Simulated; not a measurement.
Base system: BN in the wurtzite structure (space group P6_3mc, No. 186; a = 2.5545 Å, c = 4.2246 Å).

Calculations: PBE (PAW, no spin-orbit coupling).

Strains are applied to the cell and any free atomic positions relax.

One change was made to it. Results:

The valence-band top at Γ (three highest levels, from the VBM) becomes 0.00, 0.00, -0.34 eV (base: 0.00, 0.00, -0.26 eV); the energy grows by 61 meV/atom; the smallest direct gap grows by 0.43 eV to 8.66 eV.

**Question.** Name the change that was made.
A. isotropic strain −3.00 %
B. isotropic strain −1.20 %
C. isotropic strain −2.40 %
D. isotropic strain −1.80 %

**Answer.** A, isotropic strain −3.00 %. The energy tells the strains apart: it grows roughly with the square of a small strain, at a rate set by the bulk modulus.

Semilocal Kohn–Sham gaps tend to fall short of experiment. Whether these cells are dynamically stable was not tested.
